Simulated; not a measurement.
Functionals compared on F on the 1x1 (001) surface of C54 TiSi2 (cut with top plane 2 Si + Ti), one in a 1x1 cell, started at the site 'hollow Si-Si-Ti', in the program (plane waves, PAW). The structure was relaxed with PBE; the other rows are single points on it, each with its references at the same level. Cutoff 420 eV (500 eV for r2SCAN).

Host crystal: C54 TiSi2, a metal or without a clear band gap (PBE).

Model: 13-atom slab, 6.4 Å thick at the start under the adsorbate (thin: gaps and levels are the slab's own), 8x8x1 mesh, Fermi-Dirac 0.1 eV, dipole correction, 6 atoms held, the rest relaxed; no symmetry held; no spin, no spin-orbit, no U, no dispersion correction. At the end it is bonded to Ti. In PBE it is, or lies within 0.03 eV of, the lowest of the starts that converged. These notes are the PBE run's. Adsorption energies are against ½ F2(g). A negative adsorption energy means that the adsorbate is more stable on the surface than in its reference.

| functional | adsorption energy (eV) | work function of the top face (eV) | change of the work function (eV) | rough cost of the single point |
|---|---|---|---|---|
| PBE | -4.41 | 5.98 | 2.27 | – |
| RPBE | -4.28 | 5.88 | 2.29 | roughly 60 core-seconds |
| r2SCAN | -4.69 | 6.09 | 2.40 | around 110 core-seconds (rough) |

The program is a first-principles code.
